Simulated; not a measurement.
For antifluorite Na2Te, LDA (plane waves, PAW) gives:

```
Item                                   Value
------------------------------  ------------
equilibrium lattice constant a       7.112 Å
cohesive energy                 2.85 eV/atom
```

What does PBE-D3(BJ) (PAW) give for the same quantities?


- lattice constant a: 7.175 Å (increases by 0.9 %)
- cohesive energy: 2.71 eV/atom (decreases by 0.14 eV/atom)

Changes are worked out from the printed values.

Unless a cell is named, each level is at its own relaxed cell (LDA 29.98, PBE-D3(BJ) 30.79 Å³/atom).

Levels without +SOC leave out spin–orbit coupling, which shifts energies and cells of such heavy elements.

The program's density-functional and Hartree–Fock values are scalar-relativistic unless marked +SOC, with PAW data made under PBE.
